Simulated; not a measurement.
# TiO2, response to strain

Start from TiO2 in the rutile structure (space group P4_2/mnm, No. 136; a = 4.643 Å, c = 2.964 Å). Axes: x, y, z lie along a, b, c of the conventional cell.

Strains are applied to the cell and any free atomic positions relax; under biaxial strain the out-of-plane vector relaxes too.

Calculations: PBE (plane waves to 420 eV, PAW, spin-orbit coupling left out).

Candidates:
(a) biaxial strain +0.74 %, plane normal [001]
(b) biaxial strain −1.19 %, plane normal [001]
(c) biaxial strain −0.95 %, plane normal [001]

Base values:

The pressure is 0.0 kbar.

Notes on the quantities. pressure: mean of the normal stresses.

**Question.** Order them by pressure, highest first.

**Answer.** (b) biaxial strain −1.19 %, plane normal [001] (27.8 kbar), (c) biaxial strain −0.95 %, plane normal [001] (22.0 kbar), (a) biaxial strain +0.74 %, plane normal [001] (-15.9 kbar)

Stability against distortions to lower symmetry was not tested. The final runs are not spin-polarised.

The program is a first-principles code.
